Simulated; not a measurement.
**A computed series for SiSe2: response to strain**

Take SiSe2 (space group Ibam, No. 72; a = 6.241 Å, b = 9.999 Å, c = 5.878 Å; made of chains) as the base. Axes: x, y, z lie along a, b, c of the conventional cell.

Strains are applied to the cell and any free atomic positions relax; under biaxial strain the out-of-plane vector relaxes too.

Levels (PAW): r2SCAN (500 eV, scalar-relativistic without spin-orbit coupling); HSE06 (420 eV, scalar-relativistic without spin-orbit coupling).

Band gaps by level, all at the geometries relaxed with r2SCAN:

| case | r2SCAN | HSE06 |
|---|---|---|
| base | 2.31 eV | 2.91 eV |
| biaxial strain −1.25 %, plane normal [001], relaxed out of plane | 2.24 eV | 2.84 eV |
| strain tensor (xx, yy, zz, yz, xz, xy) = (+1.14, +0.56, +1.01, +0.93, +0.23, +0.10) % | 2.38 eV | 2.99 eV |

A biaxial case was relaxed in a doubled cell and then solved in the primitive one. Single points use the geometry relaxed with r2SCAN. The hybrid gap comes from the SCF mesh plus the semilocal run's edge points and a few special points and is an upper bound. No phonon test of stability was made. No dispersion term is included, though the crystal is made of layers, chains or molecules, so its spacings can come out too wide.
